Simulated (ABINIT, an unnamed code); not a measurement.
An unnamed-code input for a self-consistent single point of BaF2 (Fm-3m, 3 atoms in the cell) (DFT, PBE, plane waves, PAW files):

Unnamed-code input:
```yaml
# BaF2
crystal:
  lattice:
    - [0.00000000, 3.03660000, 3.03660000]
    - [3.03660000, 0.00000000, 3.03660000]
    - [3.03660000, 3.03660000, 0.00000000]
  atoms:
    - { symbol: Ba, position_ang: [0.00000000, 0.00000000, 0.00000000] }
    - { symbol: F, position_ang: [1.51830000, 1.51830000, 1.51830000] }
    - { symbol: F, position_ang: [4.55490000, 4.55490000, 4.55490000] }
basis:
  ecutwfc: 30.9 Ry
kpoints:
  mp_grid:
    grid: [8, 8, 8]
hamiltonian:
  xc: pbe
  pseudopotentials:
    paw: { folder: ./paw }
    kind: paw
scf:
  occupations:
    method: fermi_dirac
    width: 0.0037 Ry
output:
  forces: true
  eigenvalues: true
  stress: true
```

Q: Translate this input to ABINIT.

A: One input that does it (others would too):

```
# BaF2, PseudoDojo nc-sr-05 PBE standard
pp_dirpath "./"
pseudos "Ba.upf, F.upf"
acell 3*1.0 Angstrom
rprim
        -0.0000000000    3.0366000000    3.0366000000
         3.0366000000   -0.0000000000    3.0366000000
         3.0366000000    3.0366000000   -0.0000000000
natom 3
ntypat 2
znucl 56 9
typat 1 2 2
xcart
         0.0000000000    0.0000000000    0.0000000000
         2.8691711750    2.8691711750    2.8691711750
         8.6075135251    8.6075135251    8.6075135251
ecut 42 Ha
occopt 3
tsmear 0.05 eV
nband 17
kptopt 1
ngkpt 8 8 8
nshiftk 1
shiftk 0 0 0
nstep 80
tolvrs 1.0e-12
prtwf 0
prtden 0
enunit 1
```

Basis settings and potentials, where a program has them, do not carry over. This input uses DFT, PBE, plane waves, norm-conserving pseudopotentials (PseudoDojo nc-sr-05 PBE standard). The width in Ry is rounded to four decimals. Both were run: pressure 5.31 GPa in the unnamed code and 5.34 in ABINIT; gap on the mesh 7.103 eV in the unnamed code and 7.125 in ABINIT. The unnamed code's pressure is the one without its finite-basis correction.

On the unnamed code: the starting cell comes from a database of computed structures (which also holds hypothetical and non-ambient phases and stackings), without a prior relaxation at this level. Its lattice was rescaled by a random factor within 2.5 % of one. With a pressure of about 5.5 GPa (finite-basis correction included) the cell is away from its equilibrium volume at this level.

On ABINIT: the starting cell comes from a database of computed structures (which also holds hypothetical and non-ambient phases and stackings), without a prior relaxation at this level. Its lattice was rescaled by a random factor within 2.5 % of one. With a pressure of about 5 GPa the cell is away from its equilibrium volume at this level.
